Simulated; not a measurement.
**What tensor shear ε_xz = +0.33 % does to ZnF2**

Consider ZnF2 in the rutile structure (space group P4_2/mnm, No. 136; a = 4.717 Å, c = 3.129 Å). Axes: x, y, z lie along a, b, c of the conventional cell.

It is then changed as follows: tensor shear ε_xz = +0.33 % (engineering shear γ = 0.0066), atoms relaxed at fixed cell.

Computed with PBEsol (PAW, no spin-orbit coupling). Settings: 7×7×11 k-points, 0.05 eV Fermi–Dirac smearing.

| quantity | base | changed | shift |
|---|---|---|---|
| volume per atom | 11.60 Å³ | 11.60 Å³ | 0.00 Å³ |
| space group | P4_2/mnm (No. 136) | P2_1/c (No. 14) | – |
| energy relative to the base (free energy F) | 0 meV/atom | 0.0 meV/atom | 0.0 meV/atom |
| pressure (mean of the normal stresses, compression positive) | 0.00 GPa | 0.01 GPa | +0.002 GPa |
| band gap | 3.45 eV | 3.45 eV | 0.00 eV |
| gap character | direct at Γ | direct at Γ | – |
| electron mass | 0.40 mₑ along c, 0.44 mₑ across (at Γ) | 0.40 mₑ along z, 0.44 mₑ across (at Γ) | – |
| valence-band top at Γ (three highest levels, from the VBM) | 0.00, -0.30, -0.30 eV | 0.00, -0.30, -0.30 eV | – |
| stress (xx, yy, zz, yz, xz, xy; compression positive) | – | (0.01, 0.01, 0.00, 0.00, -0.23, 0.00) GPa | – |

Final structure:

```yaml
crystal:
  lattice:
    - [4.71731, 0.00000, 0.01557]
    - [0.00000, 4.71731, 0.00000]
    - [0.01032, 0.00000, 3.12851]
  atoms:
    - { symbol: Zn, position: [0.00000, 0.00000, 0.00000] }
    - { symbol: Zn, position: [0.50000, 0.50000, 0.50000] }
    - { symbol: F, position: [0.30382, 0.30385, 0.00073] }
    - { symbol: F, position: [0.80382, 0.19615, 0.50073] }
    - { symbol: F, position: [0.19618, 0.80385, 0.49927] }
    - { symbol: F, position: [0.69618, 0.69615, 0.99927] }
```

Cost of the whole job for the changed cell (relaxation, final SCF and bands): about 80 core-seconds (a rough figure).

The cells carry an imposed strain or load. Effective masses come from finite differences of ±0.01 Å⁻¹. Whether these cells are dynamically stable was not tested. k-point labels follow each cell's own Brillouin zone.
